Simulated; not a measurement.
A bare Ni wire along [100], 9 atoms a period, stretched and compressed along its axis from its relaxed period of 2.425 Å, atoms relaxed at each length.

Method: PBE (plane waves to 420 eV, PAW). Mesh 1×1×18. Collinear spin, started with parallel moments, and moments remain. One-dimensional cell, images about 11 Å apart. An idealised model, cut from fcc Ni along [100]. On relaxation it collapsed along its axis to a body-centred tetragonal packing, so its period is far shorter than the fcc lattice constant, and the response is not that of an fcc wire. It keeps the symmetry and the single repeat unit of its start, so it need not be a minimum against all distortions. No Hubbard term is applied. Fermi–Dirac width 0.05 eV. Buckling under compression is shut out by symmetry and the short period. Energies are free energies at a Fermi–Dirac width of 0.05 eV, from the unstrained cell.

```csv
strain (%),energy (meV a period),axial force (nN)
-3.0,+99,-4.64
-1.5,+23,-2.11
0.0,0,+0.02
+1.5,[?],[?]
+3.0,[?],[?]
+6.0,+273,+5.12
```

Fill in the missing entries.


- +1.5, energy (meV a period): +21
- +1.5, axial force (nN): +1.78
- +3.0, energy (meV a period): +78
- +3.0, axial force (nN): +3.20
